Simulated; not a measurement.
The parent structure is NbAs (space group I4_1md, No. 109; a = 3.439 Å, c = 11.593 Å).

Structures relaxed with PBEsol/PAW, no spin-orbit coupling.

Base:

Simulated powder pattern, Cu Kα1, λ = 1.54056 Å (kinematic, ideal powder, no thermal factors, no anomalous dispersion; the 14 strongest lines at most, above 2 %, up to 2θ = 90°):

```tsv
2θ (°)	I/Imax (%)	hkl
27.02	14	(101)
30.83	19	(004)
34.89	48	(103)
40.18	100	(112)
47.24	37	(105)
53.22	28	(200)
62.16	17	(107)
62.78	9.5	(204)
65.23	15	(213)
73.88	19	(215)
78.61	8.9	(220)
79.37	4.9	(109)
86.23	14	(217)
86.78	4.0	(224)
```

The change: a fraction x = 0.667 of the As sites is given to B, ordered in a cell of 12 atoms (starting symmetry C2) and fully relaxed.

Starting cell:

```
CELL_PARAMETERS angstrom
     -3.22728     3.22728     0.00000
     -1.61364     1.61364    -5.43908
     -6.45455    -3.22728     0.00000
ATOMIC_POSITIONS crystal
  Nb 0.99874 0.00252 0.00000
  Nb 0.66541 0.00252 0.66667
  Nb 0.33207 0.00252 0.33333
  Nb 0.58207 0.50252 0.83333
  Nb 0.24874 0.50252 0.50000
  Nb 0.91541 0.50252 0.16667
  B  0.41726 0.16548 0.00000
  As 0.08393 0.16548 0.66667
  As 0.75059 0.16548 0.33333
  B  0.00059 0.66548 0.83333
  B  0.66726 0.66548 0.50000
  B  0.33393 0.66548 0.16667
```

Problem. Where do the lines fall after the change?

Solution. 
Simulated powder pattern, Cu Kα1, λ = 1.54056 Å (kinematic, ideal powder, no thermal factors, no anomalous dispersion; the 14 strongest lines at most, above 2 %, up to 2θ = 90°):

```json
[
 {"2θ (°)": "28.68", "d (Å)": "3.110", "I/Imax (%)": "20", "hkl": "(111)"},
 {"2θ (°)": "30.15", "d (Å)": "2.962", "I/Imax (%)": "77", "hkl": "(1 1 -2)"},
 {"2θ (°)": "31.24", "d (Å)": "2.861", "I/Imax (%)": "42", "hkl": "(040)"},
 {"2θ (°)": "36.41", "d (Å)": "2.466", "I/Imax (%)": "100", "hkl": "(131)"},
 {"2θ (°)": "37.61", "d (Å)": "2.390", "I/Imax (%)": "17", "hkl": "(1 3 -2)"},
 {"2θ (°)": "39.68", "d (Å)": "2.269", "I/Imax (%)": "13", "hkl": "(112)"},
 {"2θ (°)": "42.61", "d (Å)": "2.120", "I/Imax (%)": "79", "hkl": "(2 2 -1)"},
 {"2θ (°)": "44.61", "d (Å)": "2.030", "I/Imax (%)": "58", "hkl": "(023)"},
 {"2θ (°)": "48.72", "d (Å)": "1.868", "I/Imax (%)": "13", "hkl": "(151)"},
 {"2θ (°)": "49.67", "d (Å)": "1.834", "I/Imax (%)": "51", "hkl": "(1 5 -2)"},
 {"2θ (°)": "56.93", "d (Å)": "1.616", "I/Imax (%)": "16", "hkl": "(202)"},
 {"2θ (°)": "60.31", "d (Å)": "1.533", "I/Imax (%)": "16", "hkl": "(2 0 -4)"},
 {"2θ (°)": "63.75", "d (Å)": "1.459", "I/Imax (%)": "16", "hkl": "(171)"},
 {"2θ (°)": "71.08", "d (Å)": "1.325", "I/Imax (%)": "14", "hkl": "(3 3 -3)"}
]
```

The indices refer to each structure's own conventional cell; one index is shown for lines that coincide. The space group is now C2 (No. 5).

These are small ordered cells, not random alloys; other orderings at the same x differ. No phonon test of stability was made. The final runs are not spin-polarised.
